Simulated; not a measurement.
Take HgS (space group P3_221, No. 154; made of chains) as the base.

```
CELL_PARAMETERS angstrom
      4.46674     0.00000     0.00000
     -2.23337     3.86831     0.00000
      0.00000     0.00000     9.75908
ATOMIC_POSITIONS crystal
  Hg 0.76948 0.00000 0.66667
  Hg 0.00000 0.76948 0.33333
  Hg 0.23052 0.23052 0.00000
  S  0.44666 0.00000 0.16667
  S  0.00000 0.44666 0.83333
  S  0.55334 0.55334 0.50000
```

Cartesian axes are those of the cell as printed.

Calculations: Kohn–Sham DFT with the PBE functional, run with PAW and 420 eV plane waves, without spin-orbit coupling, earlier PAW set.

Strains are applied to the cell and any free atomic positions relax.

One change was made to it. Results:

```tsv
quantity	base	after
largest internal atomic displacement	–	0.066 Å
shortest interatomic distance	2.373 Å	2.370 Å
```

Question: Which of these changes matches the shifts?
A) tensor shear ε_xy = +0.68 %
B) isotropic strain −0.56 %
C) strain tensor (xx, yy, zz, yz, xz, xy) = (−1.20, +0.32, +3.34, −0.92, −0.26, −0.44) %
D) isotropic strain −3.81 %

Answer: C, strain tensor (xx, yy, zz, yz, xz, xy) = (−1.20, +0.32, +3.34, −0.92, −0.26, −0.44) %. For comparison, the largest internal atomic displacement in the other runs: isotropic strain −0.56 % gives 0.024 Å; tensor shear ε_xy = +0.68 % gives 0.015 Å; isotropic strain −3.81 % gives 0.173 Å.

Stability against distortions was not tested. No dispersion term is included, though the crystal is made of layers, chains or molecules, so its spacings can come out too wide.
